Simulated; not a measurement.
**Response to strain in TiO2**

Consider TiO$_{2}$ in the rutile structure (space group P4_2/mnm, No. 136; a = 4.591 Å, c = 2.939 Å). Axes: x, y, z lie along a, b, c of the conventional cell.

Strains are applied to the cell and any free atomic positions relax.

Calculations: PBEsol/PAW, no SOC.

Candidates:
(a) tensor shear ε_xz = +1.33 %
(b) tensor shear ε_xz = +0.67 %
(c) tensor shear ε_xz = +1.67 %
(d) tensor shear ε_xz = +2.00 %

Notes on the quantities. energy relative to the base: free energy F.

### Question
Order them by energy relative to the base, highest first.

### Answer
(d) tensor shear ε_xz = +2.00 % (+6.2 meV/atom), (c) tensor shear ε_xz = +1.67 % (+4.3 meV/atom), (a) tensor shear ε_xz = +1.33 % (+2.7 meV/atom), (b) tensor shear ε_xz = +0.67 % (+0.7 meV/atom)

No phonon test of stability was made. All final runs are without spin polarisation.
